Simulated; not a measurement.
Input:

```
GaAs
1.0
    4.01195     0.00000     0.00000
    2.00598     3.47445     0.00000
    2.00598    -1.15815     3.33462
Ga As
1 1
Direct
  0.99845   0.00078   0.00233
  0.50155   0.24922   0.74767
```

No spin polarisation.

Computed with PBE/PAW, without spin-orbit coupling. k-mesh 10×10×10 (Γ-centred); smearing 0.05 eV (Fermi–Dirac).

### Question
What band gap does the calculation give?

### Answer
0.26 eV.

### Question
Predict the mean in-plane stress (compression positive).

### Answer
+1.9 GPa.

### Question
What is the computed gap character?

### Answer
Direct at Γ.

The cells carry an imposed strain or load. Whether these cells are dynamically stable was not tested. The cell was made from GaAs in the zinc blende structure (space group F-43m, No. 216) by this change: biaxial strain −1.25 %, plane normal [111], relaxed out of plane. A zero or small gap of GaAs can be the functional's error rather than a property of the material.
